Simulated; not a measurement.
What Ir → Re does to VIr3

The reference is VIr3 (space group P6_3/mmc, No. 194; a = 5.4015 Å, c = 4.3100 Å; a cell from a computed database, its experimental status unchecked).

The change: Re takes the place of Ir on all its sites; the structure is relaxed again.

Calculations: plane-wave PAW DFT at the PBEsol level (unnamed code 420 eV), without spin-orbit coupling. k-mesh 10×10×11 (Γ-centred); smearing 0.05 eV (Fermi–Dirac).

The volume per atom increases by 0.62 Å³ (13.61 Å³ → 14.23 Å³) and the density decreases by 1.36 g/cm³, from 19.14 g/cm³ to 17.78 g/cm³. The lattice parameter a grows by 0.058 bohr (10.207 bohr → 10.265 bohr) and the c/a ratio grows by 0.022 to 0.820. The shortest interatomic distance grows by 0.077 bohr (5.018 bohr → 5.095 bohr) and the band gap remains zero.

Final structure:

```yaml
crystal:
  lattice:
    - [5.43213, 0.00000, 0.00000]
    - [-2.71606, 4.70436, 0.00000]
    - [0.00000, 0.00000, 4.45603]
  atoms:
    - { symbol: V, position: [0.33333, 0.66667, 0.75000] }
    - { symbol: V, position: [0.66667, 0.33333, 0.25000] }
    - { symbol: Re, position: [0.16788, 0.33577, 0.25000] }
    - { symbol: Re, position: [0.83212, 0.66423, 0.75000] }
    - { symbol: Re, position: [0.83212, 0.16788, 0.75000] }
    - { symbol: Re, position: [0.16788, 0.83212, 0.25000] }
    - { symbol: Re, position: [0.66423, 0.83212, 0.25000] }
    - { symbol: Re, position: [0.33577, 0.16788, 0.75000] }
```

No phonon test of stability was made. As relaxed here, VRe3 is a hypothetical phase, not in the database extracts checked. Starting moments died away, wholly or in part, for Ir → Re and the base; another magnetic solution may exist. The final runs are not spin-polarised.
